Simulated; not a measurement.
**A computed series for ZnCu2GeS4: response to strain**

Take ZnCu$_{2}$GeS$_{4}$ (space group I-4, No. 82; a = 5.2666 Å, c = 10.4851 Å) as the base. Axes: x, y, z lie along a, b, c of the conventional cell.

Strains are applied to the cell and any free atomic positions relax; under biaxial strain the out-of-plane vector relaxes too.

The values are results of PBEsol (plane waves to 420 eV, PAW, no SOC), not measurements.

Notes on the quantities. energy relative to the base: free energy F; pressure: mean of the normal stresses, compression positive.

```csv
variant,band gap,energy relative to the base,pressure,volume per atom
base,0.60 eV,0 meV/atom,0.00 GPa,18.18 Å³
"biaxial strain −3.05 %, plane normal [001], relaxed out of plane",0.67 eV,+11 meV/atom,2.23 GPa,17.71 Å³
"biaxial strain −3.04 %, plane normal [001], relaxed out of plane",0.67 eV,+11 meV/atom,2.22 GPa,17.72 Å³
isotropic strain +2.00 %,?,?,?,19.29 Å³
```

**Question.** Fill in the withheld entries from the trend.

**Answer.** 
- isotropic strain +2.00 %, band gap: 0.36 eV
- isotropic strain +2.00 %, energy relative to the base: +16 meV/atom
- isotropic strain +2.00 %, pressure: -4.41 GPa

Semilocal Kohn–Sham gaps tend to fall short of experiment. No phonon test of stability was made. All final runs are without spin polarisation.

The program is a quantum-chemistry and plane-wave code.
